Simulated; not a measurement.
Starting structure for the (321) surface of bcc Rb in its 1x1 cell, outermost plane spacing 1.52 Å in the ideal cut.

```
CELL_PARAMETERS angstrom
      4.91036     0.00000     0.00000
     -1.63679    12.24860     0.00000
      0.00000     0.00000    27.00000
ATOMIC_POSITIONS crystal
  Rb 0.78571 0.35714 0.30356
  Rb 0.57143 0.71429 0.35969
  Rb 0.35714 0.07143 0.41581
  Rb 0.14286 0.42857 0.47194
  Rb 0.92857 0.78571 0.52806
  Rb 0.71429 0.14286 0.58419
  Rb 0.50000 0.50000 0.64031
  Rb 0.28571 0.85714 0.69644
```

Calculation: PBE (plane waves to 420 eV, PAW).

Slab: 8 atoms, 10.6 Å thick at the start; k 8x3x1, smearing 0.1 eV, dipole-corrected; all atoms relaxed; symmetry of the start imposed; no spin, no spin-orbit, no U.

Which atoms move most when this structure relaxes, how far, and what energy is gained?

the energy falls by 0.025 eV. Moves over a fifth of the largest (Å, atoms counted from 1):

```json
[
 {"atom": "Rb1", "Δx": "0.35", "Δy": "0.07", "Δz": "0.33"},
 {"atom": "Rb8", "Δx": "-0.35", "Δy": "-0.07", "Δz": "-0.33"},
 {"atom": "Rb4", "Δx": "0.28", "Δy": "0.08", "Δz": "0.18"},
 {"atom": "Rb5", "Δx": "-0.28", "Δy": "-0.08", "Δz": "-0.18"},
 {"atom": "Rb2", "Δx": "-0.15", "Δy": "0.02", "Δz": "-0.19"},
 {"atom": "Rb7", "Δx": "0.15", "Δy": "-0.02", "Δz": "0.19"},
 {"atom": "Rb3", "Δx": "-0.24", "Δy": "-0.02", "Δz": "-0.02"},
 {"atom": "Rb6", "Δx": "0.24", "Δy": "0.02", "Δz": "0.02"}
]
```

Path of the relaxation:

```csv
step,E − E_final (eV),largest force component (eV/Å)
1,0.025,0.026
2,0.024,0.025
3,0.009,0.012
4,0.002,0.008
5,0.001,0.010
6,0.000,0.005
```
